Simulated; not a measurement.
The reference is BAs (space group P4_2/mnm, No. 136; a = 5.8372 Å, c = 3.3617 Å; a hypothetical phase, not in the database extracts checked). Axes: x, y, z lie along a, b, c of the conventional cell.

One thing is altered: uniaxial stress, 3 GPa compression along z; all other stress components relax to zero.

Levels (PAW): PBEsol (420 eV, no SOC); PBEsol+SOC (420 eV, noncollinear with spin-orbit coupling).

The geometry is relaxed with PBEsol.

| Item | Result |
|---|---|
| PBEsol gap character | indirect, Γ → k = (0, 0, 0.300) in the run's primitive reciprocal basis |
| PBEsol lowest conduction level above the VBM at special points | A 1.09 eV; Γ 1.29 eV; R 1.46 eV; Z 1.68 eV |

Task: What hole mass does PBEsol+SOC give, and how does going to it from PBEsol change the gap character and the lowest conduction level above the VBM at special points?

Result: The hole mass comes out as 0.68 mₑ along z, 0.24 mₑ across (at Γ); the gap character is still indirect, Γ → k = (0, 0, 0.300) in the run's primitive reciprocal basis; the lowest conduction level above the VBM at special points changes from A 1.09 eV; Γ 1.29 eV; R 1.46 eV; Z 1.68 eV to A 1.02 eV; Γ 1.23 eV; R 1.39 eV; Z 1.61 eV.

Single points use the geometry relaxed with PBEsol. The spin-orbit shifts are approximate. Load acts through the strain it causes; cell and atoms are relaxed under it. Masses are band curvatures over ±0.01 Å⁻¹ around the edge. Stability under load was not tested beyond the relaxation.
